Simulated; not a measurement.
```yaml
crystal:
  lattice:
    - [4.31236, 0.00000, 0.00000]
    - [-2.15618, 3.73461, 0.00000]
    - [0.00000, 0.00000, 32.26000]
  atoms:
    - { symbol: Te, position: [0.66667, 0.33333, 0.27946] }
    - { symbol: In, position: [0.33333, 0.66667, 0.32302] }
    - { symbol: In, position: [0.33333, 0.66667, 0.40948] }
    - { symbol: Te, position: [0.66667, 0.33333, 0.45292] }
    - { symbol: Te, position: [0.00000, 0.00000, 0.54708] }
    - { symbol: In, position: [0.33333, 0.66667, 0.59052] }
    - { symbol: In, position: [0.33333, 0.66667, 0.67698] }
    - { symbol: Te, position: [0.00000, 0.00000, 0.72053] }
```

Methods: PBE+D3(BJ) (plane waves to 420 eV, PAW); PBE+D3(BJ) with spin-orbit coupling (plane waves to 420 eV, PAW); HSE06 (plane waves to 420 eV, PAW). Geometries and values that name no level are of the first. Values not marked SOC have no spin–orbit coupling. Its k-point mesh 9×9×1, Fermi–Dirac width 0.01 eV. HSE06 ran on meshes of its own (6×6×1); its edges and gaps are taken over the mesh and over extra points off it, mostly where PBE has its edges. A dipole correction is on.

Task: Name the layers and their stacking, and give its binding and gap.

Result: 2 layers of InTe, started at antiparallel, shifted by (2/3,1/3) (facing atoms over hollows or bridges; InTe a predicted or substrate-bound sheet, here free).
The step of the vacuum level across the stack (top less bottom) is 0.00 eV. The interaction energy of the frozen layers is -19.7 meV/Å². The interaction energy without the D3 term at this geometry is +2.9 meV/Å² and the PBE gap over the mesh and listed points off it is 0.96 eV, indirect (lowest direct gap 1.03 eV). The valence and conduction edges under the vacuum level of the lower face comes out as 4.99 and 4.03 eV, the HSE06 gap at the same geometry comes out as 1.60 eV and the PBE+SOC gap at the same geometry is 0.90 eV.
